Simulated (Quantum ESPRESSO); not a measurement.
## Quantum ESPRESSO run on a (001) slab of Mg (cut from a parent of space group no. 194; 2 atoms in the cell): self-consistent single point

Method: LDA (PZ), GBRV 1.5 ultrasoft (LDA) pseudopotentials (plane waves; Quantum ESPRESSO).

This input was run:

```fortran
&control
  calculation = 'scf',
  prefix = 'Mg',
  outdir = './work',
  pseudo_dir = './',
  tprnfor = .true.,
  tstress = .true.,
/
&system
  ibrav = 0,
  nat = 2,
  ntyp = 1,
  ecutwfc = 40,
  ecutrho = 200,
  occupations = 'smearing',
  smearing = 'fermi-dirac',
  degauss = 0.0073499,
/
&electrons
  conv_thr = 1.0e-11,
  mixing_beta = 0.5,
/
ATOMIC_SPECIES
Mg    24.3050  mg_lda_v1.4.uspp.F.UPF
ATOMIC_POSITIONS crystal
Mg    0.6666666667    0.3333333333    0.5782420000
Mg    0.3333333333    0.6666666667    0.4217580000
K_POINTS automatic
6 6 1  0 0 0
CELL_PARAMETERS angstrom
   3.2003701608     0.0000000000     0.0000000000
  -1.6001850804     2.7716018608     0.0000000000
   0.0000000000     0.0000000000    16.5972110000
```

Output (repeated stretches shortened):

```
     Message from routine setup:
     using ibrav=0 with symmetry is DISCOURAGED, use correct ibrav instead
     G-vector sticks info
     --------------------
     sticks:   dense  smooth     PW     G-vecs:    dense   smooth      PW
     Sum         499     409    121                47439    33859    5807

     bravais-lattice index     =            0
     lattice parameter (alat)  =       6.0478  a.u.
     unit-cell volume          =     993.4883 (a.u.)^3
     number of atoms/cell      =            2
     number of atomic types    =            1
     number of electrons       =        20.00
     number of Kohn-Sham states=           14
     kinetic-energy cutoff     =      40.0000  Ry
     charge density cutoff     =     200.0000  Ry
     scf convergence threshold =      1.0E-11
     mixing beta               =       0.5000
     number of iterations used =            8  plain     mixing
     Exchange-correlation=  SLA  PZ   NOGX NOGC
                           (   1   1   0   0   0   0   0)

     crystal axes: (cart. coord. in units of alat)
               a(1) = (   1.000000   0.000000   0.000000 )
               a(2) = (  -0.500000   0.866025   0.000000 )
               a(3) = (   0.000000   0.000000   5.186029 )

     reciprocal axes: (cart. coord. in units 2 pi/alat)
               b(1) = (  1.000000  0.577350 -0.000000 )
               b(2) = (  0.000000  1.154701  0.000000 )
               b(3) = (  0.000000 -0.000000  0.192826 )

     ./mg_lda_v1.4.uspp.F.UPF
     Pseudo is Ultrasoft, Zval = 10.0
     Using radial grid of  821 points,  7 beta functions with:
     Q(r) pseudized with  8 coefficients,  rinner =    1.200   1.200   1.200
                                                       1.200   1.200

     atomic species   valence    mass     pseudopotential
     Mg               10.00    24.30500     Mg( 1.00)

     12 Sym. Ops., with inversion, found

   Cartesian axes

     site n.     atom                  positions (alat units)
         1        Mg     tau(   1) = (   0.5000000   0.2886751   2.9987795  )
         2        Mg     tau(   2) = (  -0.0000000   0.5773503   2.1872490  )

     number of k points=     7  Fermi-Dirac smearing, width (Ry)=  0.0073
                       cart. coord. in units 2pi/alat
        k(    1) = (   0.0000000   0.0000000   0.0000000), wk =   0.0555556
        k(    2) = (   0.0000000   0.1924501   0.0000000), wk =   0.3333333
        k(    3) = (   0.0000000   0.3849002   0.0000000), wk =   0.3333333
        k(    4) = (   0.0000000  -0.5773503   0.0000000), wk =   0.1666667
        k(    5) = (   0.1666667   0.2886751   0.0000000), wk =   0.3333333
        k(    6) = (   0.1666667   0.4811252   0.0000000), wk =   0.6666667
        k(    7) = (   0.3333333   0.5773503   0.0000000), wk =   0.1111111

     Dense  grid:    47439 G-vectors     FFT dimensions: (  27,  27, 144)

     Smooth grid:    33859 G-vectors     FFT dimensions: (  25,  25, 128)

     Initial potential from superposition of free atoms

     starting charge      19.3996, renormalised to      20.0000

     negative rho (up, down):  3.898E-04 0.000E+00

     Self-consistent Calculation

     iteration #  1     ecut=    40.00 Ry     beta= 0.50
     Davidson diagonalization with overlap
     ethr =  1.00E-02,  avg # of iterations =  7.4

     negative rho (up, down):  8.974E-05 0.000E+00

     total energy              =    -250.03366544 Ry
     estimated scf accuracy    <       0.30654061 Ry

     iteration #  2     ecut=    40.00 Ry     beta= 0.50
     Davidson diagonalization with overlap
     ethr =  1.53E-03,  avg # of iterations =  2.0

     negative rho (up, down):  5.007E-05 0.000E+00

     total energy              =    -250.05963463 Ry
     estimated scf accuracy    <       0.02318956 Ry

     iteration #  3     ecut=    40.00 Ry     beta= 0.50
     Davidson diagonalization with overlap
     ethr =  1.16E-04,  avg # of iterations =  2.9

     negative rho (up, down):  2.502E-05 0.000E+00

     total energy              =    -250.06147847 Ry
     estimated scf accuracy    <       0.00778595 Ry

   [... 6 blocks of this kind left out ...]

     iteration # 10     ecut=    40.00 Ry     beta= 0.50
     Davidson diagonalization with overlap
     ethr =  8.29E-13,  avg # of iterations =  2.0

     negative rho (up, down):  9.727E-06 0.000E+00

     total energy              =    -250.06263932 Ry
     estimated scf accuracy    <          2.2E-11 Ry

     iteration # 11     ecut=    40.00 Ry     beta= 0.50
     Davidson diagonalization with overlap
     ethr =  1.12E-13,  avg # of iterations =  1.9

     negative rho (up, down):  9.592E-06 0.000E+00

     End of self-consistent calculation

          k = 0.0000 0.0000 0.0000 (  4179 PWs)   bands (ev):

   -76.6076 -76.6061 -44.0690 -44.0528 -44.0162 -44.0162 -44.0138 -44.0138
    -7.1662  -4.6795  -1.6356   1.2858   2.4731   4.0816

          k = 0.0000 0.1925 0.0000 (  4225 PWs)   bands (ev):

   -76.6071 -76.6057 -44.0675 -44.0532 -44.0219 -44.0196 -44.0179 -44.0150
    -6.6244  -4.1403  -1.1236   1.8046   3.0094   4.5175

   [... 5 blocks of this kind left out ...]

     the Fermi energy is    -1.0030 ev

!    total energy              =    -250.06263932 Ry
     estimated scf accuracy    <          7.8E-13 Ry
     smearing contrib. (-TS)   =      -0.00571608 Ry
     internal energy E=F+TS    =    -250.05692324 Ry

     The total energy is F=E-TS. E is the sum of the following terms:
     one-electron contribution =    -637.20033246 Ry
     hartree contribution      =     308.91336180 Ry
     xc contribution           =     -32.67918751 Ry
     ewald contribution        =     110.90923492 Ry

     convergence has been achieved in  11 iterations

     Forces acting on atoms (cartesian axes, Ry/au):

     atom    1 type  1   force =     0.00000000    0.00000000    0.00673801
     atom    2 type  1   force =    -0.00000000   -0.00000000   -0.00673801

     Total force =     0.009529     Total SCF correction =     0.000007

          total   stress  (Ry/bohr**3)                   (kbar)     P=      -11.17
  -0.00013046   0.00000000   0.00000000          -19.19        0.00        0.00
   0.00000000  -0.00013046   0.00000000            0.00      -19.19        0.00
   0.00000000   0.00000000   0.00003304            0.00        0.00        4.86

   JOB DONE.
```

The run converged in 11 iterations.

The starting cell has typed, rounded lattice constants, without a prior relaxation at this level. The slab is cut from that crystal, and its faces are unrelaxed. Its lattice was rescaled by up to half a per cent.
